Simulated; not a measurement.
For TiTe2 (model structure, started from the rutile type, P4₂/mnm, No. 136, 6 atoms in the cell), PBEsol (PAW) gives:

| Item | Result |
|---|---|
| lattice constant a | 6.687 Å |
| c axis length | 3.641 Å |
| cohesive energy | 4.42 eV/atom |

Task: What does r²SCAN+rVV10 (plane waves, PAW) give for the same quantities?

Result: 
- lattice constant a: 6.683 Å (decreases by 0.1 %)
- lattice parameter c: 3.787 Å (rises by 4.0 %)
- cohesive energy: 4.00 eV/atom (falls by 0.42 eV/atom)

Changes are worked out from the printed values. Cohesive energies are taken against free atoms started with moments of 4 μB (Ti) and 2 μB (Te); the real Ti atom's ground state is a triplet (2 μB), so they aren't referred to that state.

Unless a cell is named, each level is at its own relaxed cell (PBEsol 27.13, r²SCAN+rVV10 28.18 Å³/atom).

Levels without +SOC leave out spin–orbit coupling, which shifts energies and cells of such heavy elements.

The program's density-functional and Hartree–Fock values are scalar-relativistic unless marked +SOC, with PAW data made under PBE.

A model structure was made by putting elements into a prototype or built by hand; it is no filed structure, need not be a known phase, and can be a saddle point held by its symmetry.
